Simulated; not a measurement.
# Al vacancy (V_Al) (CuAl2 (I4/mcm) host)

All values below come from PBE, PAW (plane waves to 420 eV). Set-up: 48-site cell; 4×4×4 shifted k-points; start: the Al site; no Hubbard U; not converged in cell size; the relaxation kept the symmetry of the starting site; flagged in the runs: a host that isn't quite at rest in this cell.

Neighbours after relaxation, in Å: of the emptied site: Cu 2.60, Cu 2.60, Cu 2.60, Cu 2.60, Al 2.76, Al 2.81, Al 2.81.

Formation energies E_f are those of the neutral cell. Chemical conditions: Al-rich (Δμ(Al) = 0.00 eV; only phases computed here count, gases as isolated molecules at 0 K); Cu-rich (Δμ(Al) = -0.044 eV, bounded by AlCu (P-1); only phases computed here count, gases as isolated molecules at 0 K). Reference phases: Al: fcc Al.

```
charge         moment (μB)  largest move off a lattice site (Å)  E_f, Al-rich (eV)  E_f, Cu-rich (eV)
------  ------------------  -----------------------------------  -----------------  -----------------
0       not spin-polarised                                 0.09               1.38               1.33
```

Flagged in the runs: a host that isn't quite at rest in this cell.

All states together cost around 11 core-minutes (rough).
